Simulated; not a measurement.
## Ag, response to strain

Base system: Ag in the fcc (Cu type) structure (space group Fm-3m, No. 225; a = 4.148 Å; relaxed with 0.1 eV smearing). Axes: x, y, z lie along the cube axes.

Strains are applied to the cell and any free atomic positions relax.

The values are results of PBE (plane waves to 420 eV, PAW, no spin-orbit coupling), not measurements.

Notes on the quantities. pressure: mean of the normal stresses, compression positive; energy relative to the base: free energy F.

```json
[
 {"case": "base", "pressure": "0.0 GPa", "energy relative to the base": "0 meV/atom", "shortest interatomic distance": "2.933 Å"},
 {"case": "tensor shear ε_xy = +1.43 %", "pressure": "0.1 GPa", "energy relative to the base": "(withheld)", "shortest interatomic distance": "2.891 Å"},
 {"case": "tensor shear ε_xy = +1.14 %", "pressure": "0.1 GPa", "energy relative to the base": "+1.1 meV/atom", "shortest interatomic distance": "(withheld)"},
 {"case": "tensor shear ε_xy = +0.29 %", "pressure": "0.0 GPa", "energy relative to the base": "+0.1 meV/atom", "shortest interatomic distance": "2.925 Å"},
 {"case": "tensor shear ε_xy = +0.86 %", "pressure": "0.0 GPa", "energy relative to the base": "(withheld)", "shortest interatomic distance": "2.908 Å"},
 {"case": "tensor shear ε_xy = +1.71 %", "pressure": "0.1 GPa", "energy relative to the base": "+2.6 meV/atom", "shortest interatomic distance": "2.883 Å"},
 {"case": "tensor shear ε_xy = +0.57 %", "pressure": "0.0 GPa", "energy relative to the base": "+0.3 meV/atom", "shortest interatomic distance": "2.917 Å"},
 {"case": "tensor shear ε_xy = +2.00 %", "pressure": "0.2 GPa", "energy relative to the base": "(withheld)", "shortest interatomic distance": "2.875 Å"}
]
```

Task: What belongs in the blanks?

Result: 
- tensor shear ε_xy = +1.43 %, energy relative to the base: +1.8 meV/atom
- tensor shear ε_xy = +1.14 %, shortest interatomic distance: 2.900 Å
- tensor shear ε_xy = +0.86 %, energy relative to the base: +0.6 meV/atom
- tensor shear ε_xy = +2.00 %, energy relative to the base: +3.5 meV/atom

No phonon test of stability was made.

The program is a first-principles code.
